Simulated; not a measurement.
Reference: PbI₂ (R-3m), PBEsol+D3BJ with spin-orbit coupling, rigid bands (plane waves, PAW); axes and stresses refer to this cell.

```xyz
3
Lattice="2.2141 1.2783 6.8314 -2.2141 1.2783 6.8314 0.0000 -2.5566 6.8314" Properties=species:S:1:pos:R:3 pbc="T T T"
Pb     0.0000     0.0000     0.0000
I      0.0000     0.0000    15.5589
I      0.0000     0.0000     4.9353
```

- Seebeck coefficient, n-type 1e19 cm⁻³: -191 μV/K
- electron conductivity mass: 0.33 mₑ
- Seebeck coefficient, p-type 1e19 cm⁻³: 182 μV/K

Problem. Change: functional PBE with D3BJ kept, cell relaxed with it. What happens to Seebeck coefficient, n-type 1e19 cm⁻³, electron conductivity mass, Seebeck coefficient, p-type 1e19 cm⁻³?

Solution. Seebeck coefficient, n-type 1e19 cm⁻³ grows in size to -221 μV/K; electron conductivity mass rises to 0.41 mₑ; Seebeck coefficient, p-type 1e19 cm⁻³ goes up to 241 μV/K.

Masses are for dilute carriers at 300 K, harmonic means over directions unless an axis is named. Seebeck coefficients are for the stated density at 300 K, with one relaxation time for all states and whether or not that doping can be reached. 

Formula and space group known from diffraction (Crystallography Open Database), not checked to be the room-temperature form: PbI2 (R-3m). PBEsol with a dispersion correction tends to overbind, so the cell can be several per cent short, in bad cases over ten, which usually narrows a gap: PbI2 (R-3m).
